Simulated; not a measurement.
Functionals compared on OH on the 1x1 (100) surface of rock-salt TiN (cut with top plane N + Ti), one in a 2x2 cell, started at the site 'bridge N-Ti (span 2.1 Å)', in the program (plane waves, PAW). The structure was relaxed with PBE; the other rows are single points on it, each with its references at the same level. Cutoff 420 eV (500 eV for r2SCAN).

Host crystal: rock-salt TiN, a metal or without a clear band gap (PBE).

Model: 34-atom slab, 6.5 Å thick at the start under the adsorbate (thin: gaps and levels are the slab's own), 5x5x1 mesh, Fermi-Dirac 0.1 eV, dipole correction, 16 atoms held, the rest relaxed; no symmetry held; no spin, no spin-orbit, no U, no dispersion correction. At the end it is bonded to Ti. In PBE it is, or lies within 0.03 eV of, the lowest of the starts that converged. These notes are the PBE run's. Adsorption energies are against H2O(g) − ½ H2(g). A negative adsorption energy means that the adsorbate is more stable on the surface than in its reference.

| functional | adsorption energy (eV) | work function of the top face (eV) | change of the work function (eV) | rough cost of the single point |
|---|---|---|---|---|
| PBE | -0.79 | 3.48 | 0.66 | – |
| RPBE | ___ | ___ | ___ | roughly 5 core-minutes |
| r2SCAN | -1.09 | 3.45 | 0.73 | about 8 core-minutes (a rough figure) |

Complete the blanks.


- RPBE, adsorption energy (eV): -0.72
- RPBE, work function of the top face (eV): 3.34
- RPBE, change of the work function (eV): 0.71

The program is a first-principles code.
